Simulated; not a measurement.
Start from CuAu (space group P4/mmm, No. 123; relaxed with 0.1 eV smearing).

```yaml
crystal:
  lattice:
    - [2.81285, 0.00000, 0.00000]
    - [0.00000, 2.81285, 0.00000]
    - [0.00000, 0.00000, 3.59296]
  atoms:
    - { symbol: Cu, position: [0.00000, 0.00000, 0.00000] }
    - { symbol: Au, position: [0.50000, 0.50000, 0.50000] }
```

Cartesian axes are those of the cell as printed.

Calculations: PBEsol, without spin-orbit coupling.

Before the change:

| Item | Value |
|---|---|
| Shortest interatomic distance | 2.680 Å |

Modification: the cell is compressed by 1.00 % along z with no lateral relaxation, atoms relaxed at fixed cell.

Problem. What does the calculation give for the shortest interatomic distance and energy relative to the base after the change?

Solution. The shortest interatomic distance decreases by 0.012 Å (2.680 Å → 2.668 Å); the energy goes up by 0.8 meV/atom.

The cells carry an imposed strain or load. Whether these cells are dynamically stable was not tested. All final runs are without spin polarisation.
